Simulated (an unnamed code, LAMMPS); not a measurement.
**Nanocrystalline Si, 2 randomly turned grains in a cube of 2.73 nm, 988 atoms**

Cell 27.25 × 27.25 × 27.25 Å, Si988, 988 atoms. Prepared with modified Tersoff potential of Kumagai et al. (Si.tersoff.mod) in LAMMPS: 60 ps at 1200 K and cooling over 30 ps at zero pressure, scaled to the PBE lattice parameter, minimised. 

Level of theory: PBE, support functions at accuracy medium on the grid of 420 eV (PAW; the unnamed code).

Basis: localised support functions (accuracy medium) on a full density matrix. k-points: zone centre alone; occupations: Fermi-Dirac, 0.030 eV; spin polarisation not allowed. Scalar-relativistic, no spin-orbit coupling.

The relaxation was stopped after a set number of steps, with force components up to 0.204 eV/Å left.

```
Quantity                                                                                          Value
--------------------------------------------  ---------------------------------------------------------
energy over the perfect crystal(s), per atom                                              0.121 eV/atom
electronic character of the cell                                       no gap resolved at this smearing
coordination (neighbours within 2.809 Å)                      0.9 % 3-fold, 97.0 % 4-fold, 2.1 % 5-fold
Si-Si bonds, mean ± spread                                                              2.379 ± 0.054 Å
bond angles, mean ± spread                                                                109.1° ± 9.2°
pressure                                                                                      -0.06 GPa
cost of the final run                         around 60 core-minutes (rough), 15 SCF iterations, 19 GiB
```
